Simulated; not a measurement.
The parent structure is TiO2 in the anatase structure (space group I4_1/amd, No. 141; a = 3.7988 Å, c = 9.7007 Å). Axes: x, y, z lie along a, b, c of the conventional cell.

Calculations: PBE (plane waves to 420 eV, PAW, without spin-orbit coupling).

One thing is altered: tensor shear ε_xz = +0.33 % (engineering shear γ = 0.0066), atoms relaxed at fixed cell.

What does the calculation give for the stress after the change?

The stress (xx, yy, zz, yz, xz, xy; compression positive) is (0.00, -0.01, 0.00, 0.00, -0.32, 0.00) GPa.

The cells carry an imposed strain or load. Stability against distortions was not tested. All final runs are without spin polarisation.

The program is an electronic-structure code.
